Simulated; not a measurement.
Structure of liquid or glassy (it is in mid-quench) Ca18Al24O54 (periodic cell): The frame is taken from the quench, at a set temperature of 1885 K (mean kinetic temperature of the ramp that ends there 2028 K), run with the CHGNet potential and a short-range wall. O atoms were pushed apart under 1.9 Å during the dynamics, to hinder bonds among them. The volume is set by the preparation, not predicted. It is a model cell: composition and starting density were chosen by hand, and all elements were melted together. The stretch lasted under a few ps.

```
Al4Ca3O9
1.0
   10.55182     0.00000     0.00000
    0.00000    10.55182     0.00000
    0.00000     0.00000    10.55182
Ca Al O
18 24 54
Direct
  0.10526   0.09682   0.46808
  0.53716   0.44143   0.02552
  0.38772   0.27896   0.32470
  0.99069   0.38823   0.35228
  0.30919   0.23884   0.88632
  0.82451   0.99390   0.48593
  0.22450   0.84716   0.37404
  0.54169   0.42966   0.70332
  0.60121   0.75105   0.94956
  0.32021   0.87520   0.94047
  0.81406   0.95238   0.18823
  0.02481   0.98572   0.71978
  0.73520   0.19923   0.63454
  0.24053   0.35003   0.56910
  0.06629   0.61881   0.70780
  0.92123   0.22073   0.07153
  0.64862   0.71647   0.62321
  0.98869   0.24673   0.73420
  0.53485   0.79273   0.32666
  0.06887   0.89283   0.04252
  0.90631   0.72956   0.97542
  0.19079   0.36221   0.17939
  0.18160   0.10595   0.17082
  0.65769   0.43855   0.40577
  0.00505   0.73515   0.47433
  0.05036   0.66428   0.19745
  0.67869   0.22234   0.25922
  0.31455   0.60790   0.16967
  0.55343   0.00154   0.70059
  0.35060   0.79231   0.67820
  0.80073   0.47759   0.11662
  0.79574   0.94844   0.82503
  0.44258   0.97245   0.15189
  0.50662   0.04945   0.42071
  0.85162   0.47698   0.57972
  0.76307   0.65631   0.33609
  0.58492   0.13070   0.94698
  0.04125   0.50423   0.96718
  0.30852   0.59232   0.86325
  0.78884   0.49465   0.83632
  0.32458   0.07677   0.63931
  0.40269   0.58732   0.44761
  0.16250   0.52687   0.23650
  0.59880   0.62508   0.39645
  0.61639   0.35625   0.53771
  0.74281   0.81556   0.36782
  0.99086   0.43917   0.83354
  0.89996   0.64104   0.59476
  0.34330   0.15117   0.49971
  0.44053   0.65114   0.60535
  0.54283   0.09012   0.25858
  0.95000   0.65981   0.34116
  0.46155   0.02791   0.97460
  0.64153   0.57437   0.81078
  0.18043   0.57382   0.97351
  0.94540   0.81630   0.12257
  0.83497   0.33666   0.20981
  0.92929   0.07455   0.86815
  0.43017   0.11565   0.74250
  0.79026   0.39589   0.69615
  0.36911   0.42907   0.45075
  0.19725   0.18239   0.68431
  0.70524   0.60424   0.18400
  0.40676   0.63323   0.00817
  0.19758   0.76136   0.15173
  0.18256   0.69277   0.51595
  0.81688   0.89526   0.66380
  0.37502   0.69784   0.31691
  0.25997   0.92173   0.63243
  0.33117   0.44763   0.79811
  0.69788   0.13134   0.07951
  0.13461   0.26396   0.35879
  0.59239   0.35278   0.28905
  0.06510   0.80069   0.89890
  0.06487   0.35355   0.06539
  0.91030   0.13602   0.58001
  0.54559   0.82523   0.16949
  0.59593   0.04618   0.55439
  0.73035   0.13978   0.39714
  0.66314   0.04171   0.81948
  0.76589   0.41163   0.97544
  0.27004   0.22766   0.09870
  0.79898   0.48948   0.41016
  0.44940   0.89645   0.43849
  0.18793   0.02306   0.01502
  0.02915   0.04301   0.18300
  0.01886   0.89049   0.44353
  0.87107   0.64674   0.83586
  0.25767   0.71986   0.77351
  0.28977   0.00212   0.25379
  0.78657   0.86310   0.96866
  0.47493   0.86768   0.75500
  0.94732   0.56305   0.08521
  0.01426   0.40552   0.56192
  0.56609   0.31177   0.87072
  0.35488   0.43507   0.17356
```

The numbers are results of PBE, scalar-relativistic without spin-orbit coupling (plane waves to 420 eV, PAW), not measurements. Sampling: the zone centre alone; Fermi-Dirac width 0.1 eV; no spin polarisation.

Q: What static pressure (without the ions' kinetic part) does the frame have on this sampling and cutoff?

A: 5.82 GPa

Q: Give the DFT forces beside those of the CHGNet potential, and the mean absolute difference of the components.

A: 
```csv
atom,Fx,Fy,Fz,Fx CHGNet,Fy CHGNet,Fz CHGNet
Ca1,-0.20,0.15,-0.31,-0.05,0.07,-0.33
Ca2,-0.60,0.35,0.55,-0.42,0.26,0.54
Ca3,0.88,-0.29,-1.06,0.72,-0.29,-0.96
Ca4,-1.60,2.15,0.25,-1.42,2.02,0.27
Ca5,-0.01,0.24,-0.18,0.00,0.15,-0.11
Ca6,-0.87,-3.21,-1.67,-1.00,-2.86,-1.61
Ca7,1.29,-0.74,0.18,0.96,-0.77,0.26
Ca8,-2.02,0.19,0.67,-1.75,0.29,0.68
Ca9,-0.26,-0.76,0.72,-0.18,-0.77,0.65
Ca10,-1.66,-0.65,-0.93,-1.30,-0.74,-0.69
Ca11,-1.21,0.41,0.10,-1.16,0.35,0.15
Ca12,1.78,-2.07,-0.37,1.58,-1.96,-0.25
Ca13,-2.56,1.24,-0.62,-2.37,0.99,-0.62
Ca14,-1.58,0.73,1.01,-1.54,0.65,1.00
Ca15,0.78,-0.41,1.17,0.68,-0.16,0.94
Ca16,-0.86,-1.94,-1.82,-0.67,-1.99,-1.68
Ca17,0.62,0.10,0.00,0.83,0.01,0.03
Ca18,0.82,2.70,0.74,0.66,2.10,0.57
Al19,-0.10,-2.07,2.33,0.14,-1.98,2.27
Al20,2.65,2.27,0.57,2.70,2.27,0.69
Al21,0.25,1.37,-1.50,0.16,1.20,-1.48
Al22,1.17,1.97,-2.02,1.18,1.46,-1.58
Al23,0.92,-2.03,-1.95,0.83,-1.85,-1.92
Al24,-5.93,-0.88,0.44,-5.60,-0.74,0.42
Al25,0.87,-2.56,1.95,0.83,-2.51,2.21
Al26,0.74,-0.54,0.13,0.86,-0.24,0.09
Al27,1.82,-2.72,-1.31,1.66,-2.73,-0.94
Al28,-1.27,-0.30,-0.83,-1.11,-0.19,-0.94
Al29,-1.71,0.97,2.00,-1.58,0.79,1.63
Al30,1.58,-0.93,-5.38,1.45,-0.79,-4.84
Al31,0.43,0.24,2.29,0.07,0.51,2.13
Al32,2.39,0.89,0.86,2.39,0.62,0.59
Al33,1.39,2.59,1.87,0.98,1.79,1.28
Al34,-0.74,0.67,-0.07,-0.67,0.60,-0.06
Al35,4.46,1.46,-3.24,3.89,1.76,-2.90
Al36,1.15,-0.82,-0.73,0.73,-0.92,-0.64
Al37,2.43,2.57,-0.31,2.26,2.55,-0.23
Al38,1.42,-3.94,0.94,1.46,-3.36,0.88
Al39,-0.88,-0.82,3.05,-0.88,-0.18,2.87
Al40,1.44,0.54,-0.56,1.05,0.51,-0.88
Al41,-3.68,-0.35,-0.68,-3.52,-0.72,-0.70
Al42,-0.03,1.46,0.88,0.12,1.66,0.69
O43,-1.97,1.16,0.43,-2.04,1.13,0.44
O44,-1.04,-0.57,1.47,-1.11,-0.45,1.60
O45,0.42,-0.18,-0.45,0.45,-0.12,-0.31
O46,-1.51,1.29,-0.31,-1.39,1.37,-0.30
O47,-0.73,-0.79,-1.64,-0.70,-0.66,-1.46
O48,-0.79,0.83,-1.82,-0.61,0.76,-2.16
O49,1.80,-0.38,-3.31,1.88,-0.34,-3.44
O50,0.02,0.76,-0.73,-0.05,0.69,-0.65
O51,-2.22,-0.47,0.15,-2.11,-0.51,-0.02
O52,-0.09,-0.44,-2.45,-0.05,-0.63,-2.40
O53,-1.06,-1.44,3.44,-0.90,-1.11,3.23
O54,-0.96,1.57,0.23,-0.93,1.63,0.31
O55,1.26,0.78,-0.61,1.09,0.57,-0.64
O56,1.24,-2.95,0.55,1.27,-3.04,0.47
O57,-1.31,0.28,0.64,-1.28,0.14,0.53
O58,-1.40,-0.51,-0.46,-1.31,-0.28,-0.55
O59,3.07,0.18,2.19,3.07,0.28,2.09
O60,-1.13,-0.93,2.75,-1.00,-1.09,2.50
O61,0.89,1.93,0.00,0.84,1.87,-0.05
O62,-2.05,-1.11,1.09,-2.11,-1.05,1.31
O63,1.39,-1.18,-1.62,1.49,-1.42,-1.75
O64,1.01,1.00,-0.52,0.93,0.84,-0.57
O65,-1.53,-0.13,0.28,-1.68,-0.15,0.20
O66,-2.51,-0.25,-0.10,-2.30,-0.43,-0.20
O67,-0.72,-0.25,2.92,-0.63,-0.03,2.95
O68,0.81,-1.77,-0.50,0.78,-1.92,-0.37
O69,-0.71,1.93,-0.41,-0.84,2.05,-0.42
O70,0.37,-1.48,-1.11,0.31,-1.60,-1.20
O71,-0.01,0.83,0.44,0.00,0.81,0.41
O72,2.86,-0.86,-2.83,2.68,-0.77,-2.52
O73,-1.57,0.32,-2.21,-1.39,0.44,-2.17
O74,-1.94,1.20,1.11,-1.88,1.23,1.06
O75,0.81,0.64,0.34,0.75,0.64,0.37
O76,3.65,0.37,1.00,3.80,0.48,1.31
O77,-1.41,2.71,-2.17,-1.09,2.73,-2.13
O78,1.25,-0.24,1.43,1.02,-0.17,1.34
O79,0.24,1.58,-2.67,0.00,1.52,-2.63
O80,-0.63,1.18,-0.25,-0.66,1.21,-0.19
O81,-0.38,-0.02,0.47,0.02,0.02,0.49
O82,-0.07,0.32,2.16,-0.07,0.45,1.99
O83,4.26,1.89,1.50,4.12,1.92,1.43
O84,1.04,-1.39,-1.40,0.95,-1.20,-1.24
O85,-0.18,-2.27,-1.23,-0.20,-2.15,-1.21
O86,-1.71,0.48,0.45,-1.88,0.56,0.44
O87,0.19,2.43,0.41,0.27,2.48,0.31
O88,-0.17,-0.12,1.84,0.03,-0.26,1.95
O89,-1.13,-1.72,3.34,-1.10,-1.97,3.31
O90,1.70,0.87,-1.43,1.79,1.09,-1.19
O91,-0.90,-1.07,-0.93,-0.90,-1.00,-0.84
O92,1.95,-1.47,0.82,1.73,-1.37,0.78
O93,-1.14,3.23,1.02,-1.26,2.96,0.97
O94,-0.66,0.28,0.23,-0.49,0.20,0.36
O95,-0.96,-3.89,1.76,-1.06,-3.72,1.45
O96,0.84,0.64,-0.46,0.77,0.48,-0.46
```
(forces in eV/Å)
Mean absolute difference 0.135 eV/Å against an r.m.s. DFT component of 1.56 eV/Å.
